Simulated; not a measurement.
Consider the energy of configuration A over configuration B. The value is E(A) − E(B).

Cell A: a slab of composition Co3Si18H built on Si (diamond, Fd-3m) (111), with 14 atoms on that crystal's sites, 22 atoms, hexagonal cell of 3.87 Å (13.0 Å²), symmetry P3m1 within 0.02 Å, 27.7 Å thick under 17 Å of vacuum, in-plane vectors held at the crystal's; planes from bottom to top: H | Si × 13 | Co | Si × 2 | Co | Si × 2 | Co | Si, its two faces unlike (dipole correction applied); foreign atoms: H bound to 1 Si at 1.50 Å; Co bound to 7 Si at 2.25–2.34 Å; Co bound to 8 Si at 2.32–2.36 Å; Co bound to 7 Si at 2.28–2.35 Å; spin state with PBE: no moments, k-point mesh 9×9×1.
```
CELL_PARAMETERS angstrom
      3.86767     0.00000     0.00000
      1.93383     3.34950     0.00000
      0.00000     0.00000    44.32231
ATOMIC_POSITIONS crystal
  H  0.66667 0.66667 0.18352
  Si 0.66667 0.66667 0.21746
  Si 0.00000 0.00000 0.23463
  Si 0.00000 0.00000 0.28799
  Si 0.33333 0.33333 0.30580
  Si 0.33333 0.33333 0.35921
  Si 0.66667 0.66667 0.37700
  Si 0.66667 0.66667 0.43043
  Si 0.00000 0.00000 0.44823
  Si 0.00000 0.00000 0.50167
  Si 0.33333 0.33333 0.51949
  Si 0.33333 0.33333 0.57297
  Si 0.66667 0.66667 0.59081
  Si 0.66667 0.66667 0.64441
  Co 0.33333 0.33333 0.66049
  Si 0.00000 0.00000 0.67252
  Si 0.33333 0.33333 0.71121
  Co 0.00000 0.00000 0.72551
  Si 0.66667 0.66667 0.74290
  Si 0.00000 0.00000 0.77820
  Co 0.66667 0.66667 0.79444
  Si 0.33333 0.33333 0.80850
```

Cell B: a slab of composition Co3Si18H built on Si (diamond, Fd-3m) (111), with 15 atoms on that crystal's sites, 22 atoms, hexagonal cell of 3.87 Å (13.0 Å²), symmetry P3m1 within 0.02 Å, 27.7 Å thick under 17 Å of vacuum, in-plane vectors held at the crystal's; planes from bottom to top: H | Si × 13 | Co | Si × 2 | Co | Si × 2 | Co | Si, its two faces unlike (dipole correction applied); foreign atoms: H bound to 1 Si at 1.50 Å; Co bound to 7 Si at 2.26–2.33 Å; Co bound to 8 Si at 2.33–2.37 Å; Co bound to 7 Si at 2.28–2.35 Å; spin state with PBE: no moments, k-point mesh 9×9×1.
```xyz
22
Lattice="3.8677 0.0000 0.0000 1.9338 3.3495 0.0000 0.0000 0.0000 44.3223" Properties=species:S:1:pos:R:3 pbc="T T T"
H      3.8677     2.2330     8.1538
Si     3.8677     2.2330     9.6580
Si     0.0000     0.0000    10.4180
Si     0.0000     0.0000    12.7816
Si     1.9338     1.1165    13.5691
Si     1.9338     1.1165    15.9360
Si     3.8677     2.2330    16.7242
Si     3.8677     2.2330    19.0922
Si     0.0000     0.0000    19.8803
Si     0.0000     0.0000    22.2490
Si     1.9338     1.1165    23.0393
Si     1.9338     1.1165    25.4086
Si     3.8677     2.2330    26.1946
Si     3.8677     2.2330    28.5663
Co     0.0000     0.0000    29.2190
Si     1.9338     1.1165    29.8030
Si     0.0000     0.0000    31.4753
Co     1.9338     1.1165    32.1307
Si     3.8677     2.2330    32.9154
Si     1.9338     1.1165    34.4612
Co     3.8677     2.2330    35.1998
Si     0.0000     0.0000    35.8182
```

Computed with an electronic-structure code (plane waves, PAW), its PAW set soft_1, cutoff 420 eV, 500 eV for r2SCAN. The structures are at rest with PBE, within the held lattices; other levels are single points on them. Neutral cells; Fermi-Dirac smearing of at most 0.05 eV in the solids, energies taken to zero width. The lattices are those relaxed with PBE or held as stated, so at other levels the solids can be strained, which adds to the spread. Larger cells are relaxed from a start prepared with the learned potential CHGNet till forces fall under 0.03 eV/Å, which some starts already meet. A dispersion term (D3(BJ), or D4 for r2SCAN) was computed beside these levels and is taken off wherever the name lacks it. Space groups of crystals are read within 0.01 Å. Nuclei at rest; no vibrational terms. The structures are the rest points that the relaxations reached, not proven lowest. No correction for cell size. Cell A has symmetry P3m1 within 0.02 Å and got no random move, so less symmetric positions, which may lie lower, weren't tried. Cell B has symmetry P3m1 within 0.02 Å and got no random move, so less symmetric positions, which may lie lower, weren't tried.

Q: Predict the value from r2SCAN.

A: 0.06 eV for A less B, so B lies lower.

Q: What do the other levels give, and how wide is the spread?

A: 
```csv
Method,value (eV),less r2SCAN
PBE,0.05,-0.01
```

The levels shown span only 0.01 eV, too little to tell them apart.

The program is a first-principles code.
